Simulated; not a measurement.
# PBE against r2SCAN: Ca, K on a Ca site

Base system: a 12-atom supercell of Ca in the fcc (Cu type) structure (space group Fm-3m, No. 225; a = 5.526 Å) at its relaxed geometry.

(Cell as relaxed with PBE.)

Levels (PAW, earlier PAW set): PBE (420 eV, no SOC); r2SCAN (500 eV, no spin-orbit coupling).

Each level relaxes its own structure.

One thing is altered: one Ca atom is replaced by K, atoms relaxed at fixed cell, starting from a slightly rattled geometry.

```tsv
quantity	PBE	r2SCAN
pressure	0.6 GPa	0.6 GPa
largest displacement of a host atom from its site in the perfect cell	0.06 Å	0.06 Å
```

The two agree on the pressure and largest displacement of a host atom from its site in the perfect cell. Neither level is exact; r2SCAN is the comparison here, not a measurement.

The cell is small, so the values are those of an ordered compound at a high defect concentration; dilute-limit values will differ.
